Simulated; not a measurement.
Functionals compared on a constructed model of the (110) surface of bcc Nb, a pseudomorphic layer of Fe in the host's stacking (bottom of the slab: a bare face, its two planes held), in the program (plane waves, PAW). The structure was relaxed with PBE; the other rows are single points on it. Cutoff 420 eV.

Set-up: 7 atoms, 14.3 Å thick at the start; mesh 14x14x1; 0.1 eV smearing; dipole correction on; 2 atoms held, the rest relaxed; held to the start's symmetry, so lower structures may exist; spin-polarised, ending with about 2.3 μB a cell; orders that need a larger cell were not tried, no spin-orbit, no U. It is one candidate, not shown to be the stable structure of the face. These notes are the PBE run's.

| functional | work function of the top face (eV) | magnetic moment of the cell (μB) | rough cost of the single point |
|---|---|---|---|
| PBE | 3.98 | 2.26 | – |
| RPBE | (withheld) | 2.29 | around 3 core-minutes (rough) |

### Question
What belongs in the gaps?

### Answer

- RPBE, work function of the top face (eV): 3.81

The program is a code for electronic structure.
